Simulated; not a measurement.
## (Si)7/(AlP)7 zinc blende (110) superlattice on Si +2.0%

A (110) superlattice of 7 layers of Si and 7 of AlP (both in the zinc blende type), in-plane lattice that of Si strained by +2 %; the cell holds Si14Al7P7. Offsets are the edge of AlP less that of Si.

Methods: PBE (plane waves to 420 eV, PAW); HSE06 (plane waves to 420 eV, PAW). Geometries and values that name no level are of the first. Spin–orbit coupling is left out; PBE gaps are too small against experiment. Its k-point mesh 6×4×1, Fermi–Dirac width 0.01 eV. HSE06 ran on meshes of its own (4×3×1, 5×4×5); its edges and gaps are taken over the mesh and over extra points off it, mostly where PBE has its edges.

| Property | Result |
|---|---|
| period | 26.98 Å |
| in-plane lattice vector | 3.946 Å |
| strain of bulk Si held on this lattice, in plane and along the normal | +2.03 and +1.95 %, then -0.85 % |
| strain of bulk AlP held on this lattice, in plane and along the normal | +1.32 and +1.24 %, then -0.74 % |
| PBE gap of the superlattice over the mesh and listed points off it | 0.79 eV |
| HSE06 gap of the superlattice over the mesh and listed points off it | 1.35 eV |
| valence offset, AlP less Si (PBE) | -0.97 eV |
| conduction offset, AlP less Si (PBE) | +0.11 eV |
| alignment (PBE) | type I (straddling) |
| valence offset, AlP less Si (HSE06 edges on the PBE line-up) | -1.10 eV |
| conduction offset, AlP less Si (HSE06 edges on the PBE line-up) | +0.11 eV |
| alignment (HSE06 edges on the PBE line-up) | type I (straddling) |
| valence offset with the HSE06 line-up | -1.09 eV |
| conduction offset with the HSE06 line-up | +0.12 eV |

```
CELL_PARAMETERS angstrom
      3.94642     0.00000     0.00000
      0.00000     5.57670     0.00000
      0.00000     0.00000    26.98454
ATOMIC_POSITIONS crystal
  Si 0.00000 0.98952 0.00056
  Si 0.50000 0.23377 0.99981
  Si 0.50000 0.48007 0.07137
  Si 0.00000 0.72620 0.07038
  Si 0.00000 0.98183 0.14160
  Si 0.50000 0.22839 0.14218
  Si 0.50000 0.48149 0.21294
  Si 0.00000 0.72814 0.21294
  Si 0.00000 0.98183 0.28429
  Si 0.50000 0.22839 0.28370
  Si 0.50000 0.48007 0.35452
  Si 0.00000 0.72620 0.35551
  Si 0.00000 0.98952 0.42533
  Si 0.50000 0.23377 0.42608
  Al 0.50000 0.51180 0.49718
  P  0.00000 0.76509 0.49750
  Al 0.00000 0.02329 0.56921
  P  0.50000 0.26960 0.57029
  Al 0.50000 0.52168 0.64158
  P  0.00000 0.76891 0.64094
  Al 0.00000 0.02148 0.71294
  P  0.50000 0.26860 0.71294
  Al 0.50000 0.52168 0.78431
  P  0.00000 0.76891 0.78495
  Al 0.00000 0.02329 0.85668
  P  0.50000 0.26960 0.85559
  Al 0.50000 0.51180 0.92870
  P  0.00000 0.76509 0.92839
```
